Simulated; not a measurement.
Base system: Na2CO3 (space group P6_3/mmc, No. 194; a = 5.276 Å, c = 6.355 Å; a cell from a computed database, its experimental status unchecked).

(Cell as relaxed with PBE.)

Levels (PAW): PBE (420 eV, no spin-orbit coupling); r2SCAN (500 eV, spin-orbit coupling left out).

Each level relaxes its own structure.

```csv
base,PBE,r2SCAN
volume per atom,12.76 Å³,12.04 Å³
lattice parameter a,5.276 Å,5.216 Å
band gap,3.18 eV,3.98 eV
```

Perturbation: cell and atoms relaxed at a pressure of 15 GPa.

| quantity | PBE | r2SCAN |
|---|---|---|
| electron mass | 0.54 mₑ along c, 0.62 mₑ across (at Γ) | ? |
| volume per atom | 10.20 Å³ | ? |
| band gap | 4.10 eV | ? |

Q: What does r2SCAN give?

A: 
- electron mass, r2SCAN: 0.51 mₑ along c, 0.62 mₑ across (at Γ)
- volume per atom, r2SCAN: 9.87 Å³
- band gap, r2SCAN: 4.93 eV

PBE's volume per atom lies 0.335 Å³ above r2SCAN's (3.4 %); PBE's band gap lies 0.83 eV below r2SCAN's. Neither level is exact; r2SCAN is the comparison here, not a measurement.

Load acts through the strain it causes; cell and atoms are relaxed under it. Effective masses come from finite differences of ±0.01 Å⁻¹. Stability against distortions was not tested. Competing high-pressure phases were not computed.
